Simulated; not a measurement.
Structures of equal composition on the (000-1) surface of 4H silicon carbide (C plane on top): (√3x√3)R30° B adatom at H3; (√3x√3)R30° B adatom at T4. The slabs share one bottom face, and each structure is named by its start. These are constructed structures in small cells; real faces may alloy, dewet or reconstruct in larger ones, and not all known structures of the face are among them. Slabs of about 11 Å with all that they carry, Fermi-Dirac smearing of 0.025 eV. Bottom of the slabs: H caps. Relaxed from the named starts with such symmetry as they have, on meshes of like density; energies extrapolated to zero smearing; no spin-orbit coupling, no U. Spin-polarised runs, if any, are marked in brackets, and their order is one that fits the cell; the others ran without spin. Where a second, spin-polarised start was run, the lower counts.

Host crystal: 4H silicon carbide, with a band gap (PBE, scalar-relativistic without spin-orbit coupling).

Method: HSE06, at the PBE geometry (plane waves to 420 eV, PAW).

Question: Order them by energy per 1x1 cell (lowest first) at the level HSE06, at the PBE geometry.

Answer: (√3x√3)R30° B adatom at H3 (0.000 eV), (√3x√3)R30° B adatom at T4 (0.294 eV (3 B–C bonds formed))
